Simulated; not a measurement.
The parent structure is TiSi2 (space group Fddd, No. 70; a = 4.806 Å, b = 8.265 Å, c = 8.565 Å). Axes: x, y, z lie along a, b, c of the conventional cell.

(Cell as relaxed with PBE.)

Levels (PAW): PBE (420 eV, no spin-orbit coupling); r2SCAN (500 eV, no spin-orbit coupling).

Each level relaxes its own structure.

```csv
base,PBE,r2SCAN
volume per atom,14.18 Å³,13.96 Å³
band gap,zero,zero
```

Perturbation: biaxial strain +4.91 %, plane normal [001], relaxed out of plane (Cartesian); in-plane vectors clamped, the third vector and the atoms free.

```csv
quantity,PBE,r2SCAN
energy relative to the base (free energy F),+58 meV/atom,[?]
volume per atom,15.39 Å³,[?]
"pressure (mean of the normal stresses, compression positive)",-7.9 GPa,[?]
band gap,zero,[?]
```

What does r2SCAN give?


- energy relative to the base (free energy F), r2SCAN: +60 meV/atom
- volume per atom, r2SCAN: 15.17 Å³
- pressure (mean of the normal stresses, compression positive), r2SCAN: -8.3 GPa
- band gap, r2SCAN: zero

PBE's energy relative to the base lies 2.4 meV/atom below r2SCAN's; PBE's volume per atom lies 0.22 Å³ above r2SCAN's (1.4 %); PBE's pressure lies 0.4 GPa above r2SCAN's; the two agree on the band gap. Neither level is exact; r2SCAN is the comparison here, not a measurement.

Without a gap, meshes like the base's 13×13×13 leave anisotropic stresses uncertain by several tenths of a GPa, and small strain energies with them. No phonon test of stability was made. The final runs are not spin-polarised.
